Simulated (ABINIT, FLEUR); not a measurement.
An ABINIT input for a self-consistent single point of AgGaS2 (I-42d, 8 atoms in the cell) (DFT, PBE, plane waves, norm-conserving pseudopotentials (PseudoDojo nc-sr-05 PBE standard)):

```
# AgGaS2, PseudoDojo nc-sr-05 PBE standard
pp_dirpath "./"
pseudos "Ga.upf, Ag.upf, S.upf"
acell 12.6820019264 12.6820019264 12.6820019264
rprim
        -0.4386285824    0.4386285824    0.7843531943
         0.4386285824   -0.4386285824    0.7843531943
         0.4386285824    0.4386285824   -0.7843531943
natom 8
ntypat 3
znucl 31 47 16
typat 1 1 2 2 3 3 3 3
xred
         0.5000000000    0.5000000000    0.0000000000
         0.2500000000    0.7500000000    0.5000000000
         0.0000000000    0.0000000000    0.0000000000
         0.7500000000    0.2500000000    0.5000000000
         0.8750000000    0.8350000000    0.4600000000
         0.1650000000    0.6250000000    0.0400000000
         0.3750000000    0.4150000000    0.5400000000
         0.5850000000    0.1250000000    0.9600000000
ecut 82 Ry
occopt 3
tsmear 0.02 eV
nband 55
kptopt 1
ngkpt 4 4 4
nshiftk 1
shiftk 0 0 0
nstep 60
tolvrs 1.0e-11
prtwf 0
prtden 0
```

### Question
Write the same calculation as an input for FLEUR.

### Answer
One input that does it (others would too):

Input of the input generator:

```
scf AgGaS2
&input film=f /
-0.4386285824 0.4386285824 0.7843531943
0.4386285824 -0.4386285824 0.7843531943
0.4386285824 0.4386285824 -0.7843531943
12.6820019264
1.0 1.0 1.0

8
31 0.5000000000 0.5000000000 0.0000000000
31 0.2500000000 0.7500000000 0.5000000000
47 -0.0000000000 -0.0000000000 0.0000000000
47 0.7500000000 0.2500000000 0.5000000000
16 0.8750000000 0.8350000000 0.4600000000
16 0.1650000000 0.6250000000 0.0400000000
16 0.3750000000 0.4150000000 0.5400000000
16 0.5850000000 0.1250000000 0.9600000000

&comp jspins=1 /
&kpt div1=4 div2=4 div3=4 gamma=t /
&end /
```

```xml
<?xml version="1.0" encoding="UTF-8" standalone="no"?>
<fleurInput fleurInputVersion="0.39">
   <comment>
      scf AgGaS2                                                                                          
   </comment>
   <calculationSetup>
      <cutoffs Kmax="4.0" Gmax="16.0" GmaxXC="16.0" numbands="0"/>
      <scfLoop itmax="100" minDistance="0.00001" maxIterBroyd="15" imix="Anderson" alpha="0.05" precondParam="0.0" spinf="2.0"/>
      <coreElectrons ctail="T" frcor="F" kcrel="0" coretail_lmax="0"/>
      <xcFunctional name="pbe" relativisticCorrections="F"/>
      <magnetism jspins="1"/>
      <soc l_soc="F" theta="0.0" phi="0.0" spav="F"/>
      <expertModes spex="0" secvar="F"/>
      <geometryOptimization l_f="T" forcealpha="1.0" forcemix="BFGS" epsdisp="0.00001" epsforce="0.00001"/>
      <ldaU l_linMix="F" mixParam="0.05" spinf="1.0"/>
   </calculationSetup>
   <cell>
      <bzIntegration valenceElectrons="84.0" mode="hist" fermiSmearingEnergy="0.00073499">
         <kPointListSelection listName="default-1"/>
         <!-- k-points included here -->
         <xi:include xmlns:xi="http://www.w3.org/2001/XInclude" href="kpts.xml"> </xi:include>
      </bzIntegration>
      <!-- symmetry operations included here -->
      <xi:include xmlns:xi="http://www.w3.org/2001/XInclude" href="sym.xml"> </xi:include>
      <bulkLattice scale="1.0">
         <bravaisMatrix>
            <row-1>   -5.5626885269709012     5.5626885269709012     9.9471687210905930</row-1>
            <row-2>    5.5626885269709012    -5.5626885269709012     9.9471687210905930</row-2>
            <row-3>    5.5626885269709012     5.5626885269709012    -9.9471687210905930</row-3>
         </bravaisMatrix>
      </bulkLattice>
   </cell>
   <atomSpecies>
      <species name="Gallium (Ga)" element="Ga" atomicNumber="31">
         <mtSphere radius="2.49" gridPoints="859" logIncrement="0.015"/>
         <atomicCutoffs lmax="10" lnonsphr="8"/>
         <electronConfig flipSpins="F">
            <coreConfig>(1s1/2) (2s1/2) (2p1/2) (2p3/2) (3s1/2) (3p1/2) (3p3/2)</coreConfig>
            <valenceConfig>(4s1/2) (3d3/2) (3d5/2) (4p1/2) (4p3/2)</valenceConfig>
            <stateOccupation state="(4p1/2)" spinUp="0.1666666666667" spinDown="0.1666666666667"/>
            <stateOccupation state="(4p3/2)" spinUp="0.3333333333333" spinDown="0.3333333333333"/>
         </electronConfig>
         <energyParameters s="4" p="4" d="3" f="4"/>
         <lo type="HELO" l="2" n="4" eDeriv="0"/>
      </species>
      <species name="Silver (Ag)" element="Ag" atomicNumber="47">
         <mtSphere radius="2.68" gridPoints="925" logIncrement="0.014"/>
         <atomicCutoffs lmax="10" lnonsphr="8"/>
         <electronConfig flipSpins="F">
            <coreConfig>(1s1/2) (2s1/2) (2p1/2) (2p3/2) (3s1/2) (3p1/2) (3p3/2) (4s1/2) (3d3/2) (3d5/2)</coreConfig>
            <valenceConfig>(4p1/2) (4p3/2) (5s1/2) (4d3/2) (4d5/2)</valenceConfig>
            <stateOccupation state="(5s1/2)" spinUp="0.5" spinDown="0.5"/>
         </electronConfig>
         <energyParameters s="5" p="5" d="4" f="4"/>
         <lo type="SCLO" l="1" n="4" eDeriv="0"/>
         <lo type="HELO" l="2" n="5" eDeriv="0"/>
      </species>
      <species name="Sulfur (S)" element="S" atomicNumber="16">
         <mtSphere radius="1.62" gridPoints="559" logIncrement="0.02"/>
         <atomicCutoffs lmax="6" lnonsphr="4"/>
         <electronConfig flipSpins="F">
            <coreConfig>(1s1/2) (2s1/2) (2p1/2) (2p3/2)</coreConfig>
            <valenceConfig>(3s1/2) (3p1/2) (3p3/2)</valenceConfig>
            <stateOccupation state="(3p1/2)" spinUp="0.6666666666667" spinDown="0.6666666666667"/>
            <stateOccupation state="(3p3/2)" spinUp="1.3333333333333" spinDown="1.3333333333333"/>
         </electronConfig>
         <energyParameters s="3" p="3" d="3" f="4"/>
      </species>
   </atomSpecies>
   <atomGroups>
      <atomGroup species="Gallium (Ga)">
         <relPos label="                   1">1.000/2.000 1.000/2.000 .0000000000</relPos>
         <relPos label="                   2">1.000/4.000 -1.000/4.000 1.000/2.000</relPos>
         <force calculate="T" relaxXYZ="TTT"/>
      </atomGroup>
      <atomGroup species="Silver (Ag)">
         <relPos label="                   3">.0000000000 .0000000000 .0000000000</relPos>
         <relPos label="                   4">-1.000/4.000 1.000/4.000 1.000/2.000</relPos>
         <force calculate="T" relaxXYZ="TTT"/>
      </atomGroup>
      <atomGroup species="Sulfur (S)">
         <relPos label="                   5">-1.000/8.000 -.1650000000 .4600000000</relPos>
         <relPos label="                   6">.1650000000 -3.000/8.000 1.000/25.000</relPos>
         <relPos label="                   7">3.000/8.000 .4150000000 -.4600000000</relPos>
         <relPos label="                   8">-.4150000000 1.000/8.000 -1.000/25.000</relPos>
         <force calculate="T" relaxXYZ="TTT"/>
      </atomGroup>
   </atomGroups>
   <output dos="F" band="F" slice="F">
      <checks vchk="F" cdinf="F"/>
      <bandDOS minEnergy="-.5*Htr" maxEnergy="0.5*Htr" sigma="0.015" storeEVData="T"/>
      <vacuumDOS vacdos="F" integ="F" star="F" nstars="0" locx1="0.0" locy1="0.0" locx2="0.0" locy2="0.0" nstm="0" tworkf="0.0"/>
      <unfoldingBand unfoldBand="F" supercellX="1" supercellY="1" supercellZ="1"/>
      <plotting iplot="0" polar="F">
         <plot TwoD="T" vec1="  1.0  0.0  0.0" vec2="  0.0  1.0  0.0" vec3="  0.0  0.0  1.0" zero="  0.0  0.0  0.0" file="plot"/>
      </plotting>
      <chargeDensitySlicing numkpt="0" minEigenval="0.0" maxEigenval="0.0" nnne="0" pallst="F"/>
      <specialOutput eonly="F"/>
      <magneticCircularDichroism mcd="F" energyLo="-10.0" energyUp="0.0"/>
   </output>
  <!-- We include the file relax.xml here to enable relaxations (see documentation) -->
  <xi:include xmlns:xi="http://www.w3.org/2001/XInclude" href="relax.xml"> <xi:fallback/> </xi:include>
</fleurInput>
```

Basis, cutoffs, solver keys and any potentials are the target program's own. This input uses DFT, PBE, all-electron FLAPW (FLEUR), scalar-relativistic valence.

The starting cell has typed, rounded lattice constants, without a prior relaxation at this level. Its lattice was rescaled by a random factor within 2.5 % of one.
